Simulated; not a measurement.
Consider the following.

```
ZnTe
1.0
    0.00000     3.10357     3.00587
    3.10357     0.00000     3.00587
    3.10357     3.10357     0.00000
Zn Te
1 1
Direct
  0.50000   0.50000   0.50000
  0.25000   0.25000   0.25000
```

Calculation: r2SCAN with spin-orbit coupling, rigid bands (plane waves, PAW). Condition of this run: biaxial stress xx = yy = -1 GPa (compression positive) (the target of the relaxation). Cell: cell and atoms relaxed with r2SCAN, then loaded as said.

Predict the hole conductivity mass (n e² τ/σ) at 300 K, by direction if it differs.

0.51 (x), 0.51 (y), 0.33 (z) mₑ.

Predict the electron conductivity mass (n e² τ/σ) at 300 K, by direction if it differs.

0.114 mₑ.

And the band gap?

1.41 eV at this level; semilocal functionals usually fall short of the measured gap.

Rigid bands, one relaxation time for all states, no polarons.
